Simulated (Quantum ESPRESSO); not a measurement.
**How far to go with the SCF threshold: BN (P3m1, 4 atoms in the cell)**

```
BN
1.0
    2.49148     0.00000     0.00000
   -1.24574     2.15768     0.00000
    0.00000     0.00000     6.62670
B N
2 2
Cartesian
  0.00000   1.43846   1.70667
  1.24574   0.71923   4.97002
  1.24574   0.71923   1.65667
  0.00000   1.43846   4.97002
```

Computed with PBE, PseudoDojo standard norm-conserving (PBE) pseudopotentials (plane waves; Quantum ESPRESSO).

Base settings: ecutwfc = 85 Ry; occupations = smearing; smearing = fd; degauss = 0.000734986 Ry; potentials = {B: B.upf, N: N.upf}; K_POINTS = automatic 9 9 3 0 0 0; conv_thr = 1e-10 Ry; mixing_beta = 0.4.

The mesh stays at the base's, so the ladder's end is converged at best in this setting alone.

Only quantities that move along the ladder and can be compared are tabulated.

The count of work is k-points × plane waves × bands × iterations; it is no time. 

The starting cell has typed, rounded lattice constants, without a prior relaxation at this level. Its lattice was rescaled by up to half a per cent. One atom was moved a little off its site on purpose. In the base run, with a pressure of about 7 GPa the cell is away from its equilibrium volume at this level. Another mesh or the band path of this cell gives a smaller gap, so this value is not converged in the mesh.

| conv_thr | pressure (GPa) | largest difference of a force vector from the last step's (eV/Å) | gap on the mesh (eV) | count of work / last |
|---|---|---|---|---|
| 0.0073 Ry | 8.02 | 0.022 | 4.506 | 0.27 |
| 0.00073 Ry | 8.02 | 0.022 | 4.506 | 0.27 |
| 7.3e-05 Ry | 6.30 | 0.002 | 4.437 | 0.40 |
| 7.3e-06 Ry | 6.66 | 0.001 | 4.458 | 0.47 |
| 7.3e-07 Ry | 6.66 | 0.001 | 4.458 | 0.47 |
| 7.3e-08 Ry | 6.74 | 0.000 | 4.459 | 0.60 |
| 7.3e-09 Ry | 6.73 | 0.000 | 4.458 | 0.67 |
| 7.3e-10 Ry | 6.72 | 0.000 | 4.458 | 0.73 |
| 1e-10 Ry | 6.72 | 0.000 | 4.458 | 0.73 |
| 7.3e-12 Ry | 6.73 | 0.000 | 4.458 | 0.80 |
| 7.3e-14 Ry | 6.73 | 0.000 | 4.458 | 1.0 |

Coarsest conv_thr that holds the gap on the mesh within 0.01 eV of the last step, with all finer ones: 7.3e-06 Ry; the step before is off by 0.021 eV.

Coarsest conv_thr that holds the pressure within 0.05 GPa of the last step, with all finer ones: 7.3e-08 Ry; the step before is off by 0.07 GPa.

Coarsest conv_thr that holds the forces within 0.02 eV/Å of the last step, with all finer ones: 7.3e-05 Ry, at 0.40 of the last step's count of work; the step before is off by 0.022 eV/Å.

Two neighbours can agree and both be off: 0.0073 Ry and 0.00073 Ry differ by 0.00 GPa in the pressure, yet lie about 1.3 GPa from the last step.
